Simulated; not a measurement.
Consider Si-vacancy pair (Si on one host Cu site, one Cu site vacant) in fcc Cu, neutral cell. The step: direct exchange of Si with the vacancy (Si-vacancy distance between ideal sites 2.57 Å throughout); the atom moves 2.55 Å along (0.00, 0.50, 0.50) of the unit cell; the moving atom starts with neighbours 4 Cu at 2.51, Cu at 2.55, 2 Cu at 2.56, 4 Cu at 2.58 Å and ends with 4 Cu at 2.51, Cu at 2.55, 2 Cu at 2.56, 4 Cu at 2.58 Å. DFT values are from the program (plane-wave PAW, 420 eV unless said) in a cell of 32 host sites, spin-restricted, static, with no finite-size correction. Forms of the defect that were not tried may lie lower. For the PBE band: the saddle point's order was not checked, and it lies on a symmetry element of the cell, where a band can be held.

```json
[
 {"Level": "CHGNet universal potential (has no charge state), its own band", "Forward barrier (eV)": "0.61", "Cost of the band or of the saddle's single point": "-"},
 {"Level": "PBE, a 2×2×2 k-point mesh shifted by half a step, band relaxed", "Forward barrier (eV)": "0.67", "Cost of the band or of the saddle's single point": "roughly 25 core-minutes"},
 {"Level": "PBE, a 4×4×4 k-point mesh shifted by half a step, same geometries", "Forward barrier (eV)": "0.64", "Cost of the band or of the saddle's single point": "very roughly 10 core-minutes"},
 {"Level": "r2SCAN at 500 eV, a 2×2×2 k-point mesh shifted by half a step, same geometries", "Forward barrier (eV)": "[?]", "Cost of the band or of the saddle's single point": "roughly 4 core-minutes"}
]
```

Q: What belongs in the gaps?

A: 
- r2SCAN at 500 eV, a 2×2×2 k-point mesh shifted by half a step, same geometries, Forward barrier (eV): 0.69

The program is an electronic-structure code.
